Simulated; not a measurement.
**A constructed model of the (0001) surface of 4H silicon carbide, Si-terminated, (√3x√3)R30° B adatom at T4 (bottom of the slab: 3 H on 3 bottom sites)**

The numbers are results of PBE (plane waves to 420 eV, PAW), not measurements.

Set-up: 28 atoms, 10.4 Å thick at the start with caps and adatoms (thin: gaps and levels are the slab's own); mesh 6x6x1; 0.025 eV smearing; dipole correction on; 6 atoms held, the rest relaxed; symmetry of the start imposed; no spin, no spin-orbit, no U. In PBE it is, or lies within 0.01 eV a 1x1 cell of, the lowest of the 2 structures of its composition computed so far; subsurface sites and larger cells were not tried.

```json
{
  "gap_of_the_slab_on_its_k_mesh": "2.42 eV",
  "highest_filled_level_below_the_top_vacuum_level": "6.08 eV",
  "energy_released_by_relaxation": "0.57 eV",
  "cost": "roughly 120 core-seconds"
}
```
